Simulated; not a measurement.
Starting structure for CO on the 1x1 (10-10) surface of wurtzite GaN (cut with top plane Ga + N), one in a 2x1 cell, started at the site 'top Ga'.

Host crystal: wurtzite GaN, with a band gap (PBE, scalar-relativistic without spin-orbit coupling).

```yaml
crystal:
  lattice:
    - [6.43695, 0.00000, 0.00000]
    - [0.00000, 5.24310, 0.00000]
    - [0.00000, 0.00000, 28.50000]
  atoms:
    - { symbol: Ga, position: [0.25000, 0.02811, 0.34683] }
    - { symbol: Ga, position: [0.75000, 0.02811, 0.34683] }
    - { symbol: N, position: [0.25000, 0.37330, 0.33765] }
    - { symbol: N, position: [0.75000, 0.37330, 0.33765] }
    - { symbol: Ga, position: [0.00000, 0.49269, 0.36591] }
    - { symbol: Ga, position: [0.50000, 0.49269, 0.36591] }
    - { symbol: N, position: [0.00000, 0.86834, 0.36879] }
    - { symbol: N, position: [0.50000, 0.86834, 0.36879] }
    - { symbol: Ga, position: [0.00000, 0.00004, 0.43656] }
    - { symbol: Ga, position: [0.50000, 0.00004, 0.43656] }
    - { symbol: N, position: [0.00000, 0.37432, 0.43473] }
    - { symbol: N, position: [0.50000, 0.37432, 0.43473] }
    - { symbol: Ga, position: [0.25000, 0.49484, 0.46645] }
    - { symbol: Ga, position: [0.75000, 0.49484, 0.46645] }
    - { symbol: N, position: [0.25000, 0.87236, 0.46737] }
    - { symbol: N, position: [0.75000, 0.87236, 0.46737] }
    - { symbol: Ga, position: [0.25000, 0.99484, 0.53355] }
    - { symbol: Ga, position: [0.75000, 0.99484, 0.53355] }
    - { symbol: N, position: [0.25000, 0.37236, 0.53263] }
    - { symbol: N, position: [0.75000, 0.37236, 0.53263] }
    - { symbol: Ga, position: [0.00000, 0.50004, 0.56344] }
    - { symbol: Ga, position: [0.50000, 0.50004, 0.56344] }
    - { symbol: N, position: [0.00000, 0.87432, 0.56527] }
    - { symbol: N, position: [0.50000, 0.87432, 0.56527] }
    - { symbol: Ga, position: [0.00000, 0.99269, 0.63409] }
    - { symbol: Ga, position: [0.50000, 0.99269, 0.63409] }
    - { symbol: N, position: [0.00000, 0.36834, 0.63121] }
    - { symbol: N, position: [0.50000, 0.36834, 0.63121] }
    - { symbol: Ga, position: [0.25000, 0.52811, 0.65317] }
    - { symbol: Ga, position: [0.75000, 0.52811, 0.65317] }
    - { symbol: N, position: [0.25000, 0.87330, 0.66235] }
    - { symbol: N, position: [0.75000, 0.87330, 0.66235] }
    - { symbol: C, position: [0.25000, 0.52811, 0.73955] }
    - { symbol: O, position: [0.25000, 0.52811, 0.77990] }
```

All values below come from PBE (plane waves to 420 eV, PAW).

Set-up: 34 atoms, 9.3 Å thick at the start under the adsorbate (thin: gaps and levels are the slab's own); mesh 3x4x1; 0.01 eV smearing; dipole correction on; 16 atoms held, the rest relaxed; start symmetry kept, larger cells not searched; no spin, no spin-orbit, no U, no dispersion correction. Held atoms (counted from 1): 1, 2, 3, 4, 5, 6, 7, 8, 9, 10, 11, 12, 13, 14, 15, 16.

Task: Which atoms move most when this structure relaxes, how far, and what energy is gained?

Result: the energy falls by 0.67 eV. At the end it is bonded to Ga + N. In PBE it is, or lies within 0.03 eV of, the lowest of the starts that converged. Moves over a fifth of the largest (Å, atoms counted from 1):

| atom | Δx | Δy | Δz |
|---|---|---|---|
| O34 | 0.00 | -2.75 | -0.95 |
| C33 | 0.00 | -2.47 | -0.97 |
| Ga29 | 0.00 | -0.41 | 0.50 |

Path of the relaxation:

```csv
step,E − E_final (eV)
1,0.668
5,0.492
8,0.471
12,0.418
15,0.379
19,0.362
22,0.048
26,0.000
```
